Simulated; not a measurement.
A periodic model of amorphous carbon (C$_{72}$):

```xyz
72
Lattice="8.4924 0.3834 -0.0453 0.3834 8.2207 -0.2280 -0.0453 -0.2280 8.9317" Properties=species:S:1:pos:R:3 pbc="T T T"
C      6.5693     6.7489     2.5469
C      3.6400     3.7905     7.3897
C      8.4719     8.1279     2.4016
C      7.4338     6.4618     3.6830
C      5.8166     3.5900     0.0903
C      4.6581     4.7763     7.4845
C      2.1280     2.8406     2.6114
C      7.0116     0.1763     8.3374
C      3.0127     5.1398     2.5508
C      3.2791     1.3085     1.4788
C      4.0858     0.2441     5.7841
C      6.4251     2.3868     2.9244
C      7.0109     3.4175     0.7719
C      2.1821     4.1357     3.3025
C      8.2919     5.8671     5.9448
C      4.6102     1.2658     4.8801
C      1.3756     5.2531     0.5620
C      4.9534     5.1028     4.1892
C      0.6990     4.0300     0.8621
C      4.6616     6.8874     1.0301
C      1.7578     0.4730     3.4399
C      2.7897     1.4494     2.9480
C      4.9996     7.1760     7.6123
C      5.5461     7.4100     0.0342
C      2.5443     4.0365     6.5512
C      7.3500     2.5618     1.8251
C      4.3488     6.0922     7.0444
C      8.2423     5.6678     7.3702
C      5.0520     2.1538     2.6942
C      2.3879     5.3341     5.9891
C      5.2397     8.2533     6.7621
C      3.3318     6.3658     6.0899
C      8.6048     7.2600     3.5012
C      6.8230     7.9283     0.3287
C      4.3148     5.4988     3.0046
C      2.4680     7.7808     0.0555
C      6.6057     1.4256     6.3089
C      5.9072     4.4030     8.0554
C      1.2211     6.8017     4.3592
C      0.3457     1.0708     7.2287
C      5.2068     6.3583     2.2232
C      7.9051     1.8788     6.2453
C      2.3009     7.7312     4.2617
C      0.2068     1.7855     1.9368
C      2.5684     1.6807     8.1975
C      0.5587     0.5663     2.6468
C      7.2841     7.7088     1.6789
C      4.6870     2.7973     0.2398
C      4.4230     2.0816     1.4071
C      6.1027     0.6345     7.3070
C      1.1023     2.8861     1.6653
C      1.6094     2.9615     6.3092
C      1.5603     1.8271     7.1957
C      6.8354     2.4033     4.2660
C      8.4002     0.3856     8.0869
C      5.9126     1.7572     5.1423
C      3.6242     2.6351     8.2104
C      7.2346     5.8140     4.9597
C      2.5222     5.6985     1.3219
C      1.1615     5.5722     5.2121
C      5.9411     5.2624     4.9129
C      7.9431     4.3113     0.2123
C      4.1229     1.6605     3.6375
C      8.0992     2.6664     5.0464
C      1.2894     4.2719     4.3308
C      7.2953     4.8523     8.0916
C      0.8066     5.8044     8.3882
C      1.2089     7.1888     8.3905
C      3.3580     7.5957     5.2968
C      2.5899     0.9266     0.3110
C      3.2404     6.7990     0.7790
C      0.7526     3.0973     5.1367
```

Computed with PBE, scalar-relativistic without spin-orbit coupling (plane waves to 420 eV, PAW).

A CHGNet melt-quench gave the starting glass, which DFT then relaxed. The hot cell started wider than the set density and was brought back towards it in steps. It is the lowest in DFT energy of 2 quenches. It is a model cell: composition and starting density were chosen by hand, and all elements were melted together. No dispersion term was used. A short ab initio anneal came between quench and relaxation. Its density started from a set value of 3.00 and ended at 2.31 g/cm³. Cooling (nominally 250 K/ps over its main leg) ran many orders faster than in experiment, which tends to leave more defects and strain. A cell of this size samples the disorder only roughly. The volume was held where the preparation left it and the shape relaxed, at a PBE pressure of 2.2 GPa. Stress components on the final sampling reach 3.4 GPa. On a 2×2×2 Γ-centred mesh force components of up to 0.35 eV/Å stay, since the relaxation ran on one k-point at (1/4, 1/4, 1/4).

Neighbours within C-C 1.72 Å count as bonded.

Q: Give the coordination numbers, mean bond lengths and angles.

A: 
```yaml
Mean coordination of C: 3.00 (2 with 2, 68 with 3, 2 with 4)
Mean C-C bond: 1.436 Å (spread 0.046 Å, 108 counted)
Bond angle at C: mean 119.4°, spread 8.4°
```

Q: Which atoms depart from the most common coordination of their element?

A: C18 has 2 (C61 1.23 Å, C35 1.40 Å); C22 has 4 (C21 1.50 Å, C63 1.52 Å, C10 1.56 Å, C7 1.58 Å); C60 has 4 (C30 1.47 Å, C39 1.50 Å, C15 1.57 Å, C65 1.58 Å); C61 has 2 (C18 1.23 Å, C58 1.41 Å).
